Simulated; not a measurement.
Worked example: self-consistent single point of Cr₃Ge (Pm-3n, 8 atoms in the cell) in the unnamed code.

Level of theory: PBEsol with spin-orbit coupling, PAW files made with PBE (plane waves; the unnamed code).

```xyz
8
Lattice="4.5498 0.0000 0.0000 0.0000 4.5498 0.0000 0.0000 0.0000 4.5498" Properties=species:S:1:pos:R:3 pbc="T T T"
Cr     1.1375     0.0000     2.2749
Cr     3.4124     0.0000     2.2749
Cr     2.2749     3.4124     0.0000
Cr     2.2749     1.1375     0.0000
Cr     0.0000     2.2749     3.4124
Cr     0.0000     2.2749     1.1375
Ge     0.0000     0.0000     0.0000
Ge     2.2749     2.2749     2.2749
```

Reference input (self-consistent single point, DFT, PBEsol, plane waves, PAW files made with PBE): basis.ecutwfc = 420 eV; kpoints.mp_grid.grid = 5 5 5; hamiltonian.xc = pbesol; hamiltonian.pseudopotentials = {kind: paw} (an earlier, softer set of the program's PAW files); scf.occupations.method = gaussian; scf.occupations.width = 0.272 eV. This run's input differs from it in these lines:

Unnamed-code input:
```diff
@@ -20,3 +20,6 @@
   xc: pbesol
-  pseudopotentials: { paw: { folder: ./paw }, kind: paw }
+  pseudopotentials: { paw: { folder: ./paw }, kind: paw_fr }
+magnetization:
+  noncollinear: true
+  spin_orbit: true
 scf:
```

Output, abridged:

```
SCF iter   1: F=—  HF=-28612.666286 eV  |F-HF|=—  |Δ(HF+E_count)|=         —  Δρ=1.99e-1  dr2=3.14e1  dr2_m=0.00e0 (ungated)  ethr=3.10e-3  |M|=0.00e0 ∫|m|=0.00e0 μB  |m|>n=0.0e0 m-floor=0.0e0 τ_xc=0.0e0  β_m=0.30  ⟨swp⟩=4.9  Hψ=2733  notcnv=0
all-band conjugate gradients solve this SCF's bands
preconditioner: auto → Kerker (q_TF=auto, 2.808 Å⁻¹)
spin=Noncollinear: Kerker preconditioning applied to the charge; magnetization (m_x, m_y, m_z) channels mix plain (no charge-response kernel on spin).
   [... lines left out ...]
SCF iter   9: F=—  HF=-28604.534058 eV  |F-HF|=—  |Δ(HF+E_count)|=   1.72e-6  Δρ=1.79e-5  dr2=3.27e-7  dr2_m=0.00e0 (ungated)  ethr=7.55e-9  |M|=0.00e0 ∫|m|=0.00e0 μB  |m|>n=0.0e0 m-floor=0.0e0 τ_xc=0.0e0  β_m=0.93  ⟨swp⟩=2.2  Hψ=1195  notcnv=0  defer=32
SCF iter  10: F=-28604.534058 eV  HF=-28604.534058 eV  |F-HF|=3.74e-9  |Δ(HF+E_count)|=   8.23e-8  Δρ=2.38e-6  dr2=4.68e-9  dr2_m=0.00e0 (ungated)  ethr=8.93e-11  |M|=0.00e0 ∫|m|=0.00e0 μB  |m|>n=0.0e0 m-floor=0.0e0 τ_xc=0.0e0  ⟨swp⟩=8.6  Hψ=2249  notcnv=0
SCF 1 converged in 10 iterations: F = -28604.534058 eV  dr2 = 4.68e-9
Magnetization: |M| = 0.0000 μB,  M = (+0.0000, +0.0000, +0.0000) μB
Absolute magnetization: 0.0000 μB (∫|m|)
  site 0: m = (+0.0000, +0.0000, +0.0000) μB, |m| = 0.0000 μB  (R = 0.94 Å)
  site 1: m = (+0.0000, +0.0000, +0.0000) μB, |m| = 0.0000 μB  (R = 0.94 Å)
  site 2: m = (+0.0000, +0.0000, +0.0000) μB, |m| = 0.0000 μB  (R = 0.94 Å)
  site 3: m = (+0.0000, +0.0000, +0.0000) μB, |m| = 0.0000 μB  (R = 0.94 Å)
  site 4: m = (+0.0000, +0.0000, +0.0000) μB, |m| = 0.0000 μB  (R = 0.94 Å)
  site 5: m = (+0.0000, +0.0000, +0.0000) μB, |m| = 0.0000 μB  (R = 0.94 Å)
  site 6: m = (+0.0000, +0.0000, +0.0000) μB, |m| = 0.0000 μB  (R = 1.05 Å)
  site 7: m = (+0.0000, +0.0000, +0.0000) μB, |m| = 0.0000 μB  (R = 1.05 Å)
Free energy (F): -28604.534058 eV
   [... lines left out ...]
Fermi energy:    19.064567 eV
   [... lines left out ...]
  atom   1  Cr    -0.00000000     0.00000000     0.00000000
   [... zero for the other atoms too ...]
--- Stress (GPa, compression-positive) ---
       -3.297048      -0.000000       0.000000
       -0.000000      -3.297048       0.000000
        0.000000       0.000000      -3.297048
  P = ⅓ Tr σ = -3.2970 GPa (-32.970 kbar)
  The stress holds the Pulay correction. Without it, at fixed plane waves, as pw.x and ABINIT print it: P = -3.3954 GPa
```

The run converged in 10 iterations. No starting moments were set, so the exchange-correlation magnetic field was held at zero: the zero moments are imposed, not a test for magnetism. Against the reference run the pressure hardly changes (-3.31 to -3.30 GPa).

The starting cell comes from a database of computed structures (which also holds hypothetical and non-ambient phases and stackings), without a prior relaxation at this level. Its lattice was rescaled by a random factor within 2.5 % of one. With a pressure of about -3 GPa the cell is away from its equilibrium volume at this level. The unnamed code's pressure includes its estimate of the finite-basis (Pulay) stress.
